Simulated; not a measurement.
# Response to strain in BeSe

The parent structure is BeSe in the zinc blende structure (space group F-43m, No. 216).

Space group F-43m (No. 216); a = b = c = 5.162 Å, α = β = γ = 90.00°

```tsv
atom	site	symmetry	x	y	z
Se	4d	-43m	0.7500	0.7500	0.7500
Be	4a	-43m	0.0000	0.0000	0.0000
```
(The calculation used a cell of 2 atoms; values per cell refer to that cell.)

Strains are applied to the cell and any free atomic positions relax.

Level of theory: DFT with r2SCAN, PAW potentials and a 500 eV plane-wave cutoff, no SOC.

Notes on the quantities. energy relative to the base: free energy F.

```csv
isotropic strain (%),energy relative to the base (meV/atom)
-1.99,16.1
-0.91,?
0,0.0
0.61,1.4
5.35,94.9
```

**Question.** Fit ΔE = Aε² + Bε³ (ε in %) to the rows shown and predict the withheld row.

**Answer.** Least squares on the printed values gives A = 3.86 and B = -0.10 meV/atom (largest residual 0.0 meV/atom); this predicts 3.3 meV/atom, and the run gives 3.3 meV/atom, in agreement.

Whether these cells are dynamically stable was not tested.
